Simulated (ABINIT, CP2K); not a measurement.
An ABINIT input for a self-consistent single point of CdSiP₂ (I-42d, 8 atoms in the cell) (DFT, PBE, plane waves, PAW (JTH v2.0 PBE PAW)):

```
# CdSiP2, JTH v2.0 PBE PAW
pp_dirpath "./"
pseudos "Cd.GGA_PBE-JTH.xml, Si.GGA_PBE-JTH.xml, P.GGA_PBE-JTH.xml"
acell 12.6167700651 12.6167700651 12.6167700651
rprim
        -0.4122657132    0.4122657132    0.8124493605
         0.4122657132   -0.4122657132    0.8124493605
         0.4122657132    0.4122657132   -0.8124493605
natom 8
ntypat 3
znucl 48 14 15
typat 1 1 2 2 3 3 3 3
xcart
        -0.0000000000    2.7524950000    2.7121620000
         0.0000000000    0.0000000000    0.0000000000
         2.7524950000    0.0000000000    2.7121620000
         0.0000000000    0.0000000000    5.4243240000
         1.3762475000    1.4169844260   -1.3560810000
         1.3762475000    1.3355105740    4.0682430000
         4.0880055740    1.3762475000    1.3560810000
        -1.3355105740    1.3762475000    6.7804050000
      Angstrom
ecut 42 Ry
pawecutdg 84 Ry
pawxcdev 0
occopt 7
tsmear 0.00499791
nband 34
kptopt 1
ngkpt 5 5 5
nshiftk 1
shiftk 0 0 0
nstep 80
tolvrs 1.0e-10
prtwf 0
prtden 0
enunit 2
```

### Question
Translate this input to CP2K.

### Answer
One input that does it (others would too):

```
&GLOBAL
  PROJECT calc
  RUN_TYPE ENERGY_FORCE
  PRINT_LEVEL MEDIUM
&END GLOBAL
&FORCE_EVAL
  METHOD Quickstep
  STRESS_TENSOR ANALYTICAL
  &DFT
    BASIS_SET_FILE_NAME BASIS_MOLOPT
    POTENTIAL_FILE_NAME GTH_POTENTIALS
    &QS
      METHOD GPW
      EPS_DEFAULT 1E-11
    &END QS
    &MGRID
      CUTOFF 500
      REL_CUTOFF 60
      NGRIDS 5
    &END MGRID
    &SCF
      SCF_GUESS ATOMIC
      EPS_SCF 1E-6
      MAX_SCF 100
      ADDED_MOS 9
      &DIAGONALIZATION
        ALGORITHM STANDARD
      &END DIAGONALIZATION
      &MIXING
        METHOD BROYDEN_MIXING
        ALPHA 0.2
        NBUFFER 12
        BETA 1.5
      &END MIXING
      &SMEAR ON
        METHOD GAUSSIAN
        SIGMA [eV] 0.136
      &END SMEAR
    &END SCF
    &KPOINTS
      SCHEME MONKHORST-PACK 5 5 5
    &END KPOINTS
    &XC
      &XC_FUNCTIONAL PBE
      &END XC_FUNCTIONAL
    &END XC
    &PRINT
      &MO
        EIGENVALUES T
        OCCUPATION_NUMBERS T
        NDIGITS 8
        FILENAME mo
        &EACH
          QS_SCF 0
        &END EACH
        ADD_LAST NUMERIC
      &END MO
      &MULLIKEN ON
      &END MULLIKEN
    &END PRINT
  &END DFT
  &SUBSYS
    &CELL
      A 6.67650700 0.00000000 0.00000000
      B 2.13747000 6.32510600 0.00000000
      C -4.40698900 -3.16255300 3.89261600
      PERIODIC XYZ
    &END CELL
    &COORD
      SCALED
      Cd       0.75000000     0.25000000     0.50000000
      Cd       0.00000000     0.00000000     0.00000000
      Si       0.25000000     0.75000000     0.50000000
      Si       0.50000000     0.50000000     0.00000000
      P        0.13240000     0.12500000     0.50740000
      P        0.61760000     0.62500000     0.49260000
      P        0.37500000     0.86760000     0.99260000
      P        0.87500000     0.38240000     0.00740000
    &END COORD
    &KIND Cd
      BASIS_SET DZVP-MOLOPT-SR-GTH
      POTENTIAL GTH-PBE-q12
    &END KIND
    &KIND Si
      BASIS_SET DZVP-MOLOPT-SR-GTH
      POTENTIAL GTH-PBE-q4
    &END KIND
    &KIND P
      BASIS_SET DZVP-MOLOPT-SR-GTH
      POTENTIAL GTH-PBE-q5
    &END KIND
  &END SUBSYS
  &PRINT
    &FORCES ON
    &END FORCES
    &STRESS_TENSOR ON
    &END STRESS_TENSOR
  &END PRINT
&END FORCE_EVAL
```

Basis settings and potentials, where a program has them, do not carry over. This input uses DFT PBE, GPW, DZVP-MOLOPT-SR-GTH basis, GTH-PBE potentials (GTH_POTENTIALS).

The starting cell was generated: these elements placed on a structure prototype, without a prior relaxation; it need not be a known phase or ordering of this composition. Its lattice was rescaled by a random factor within 2.5 % of one.
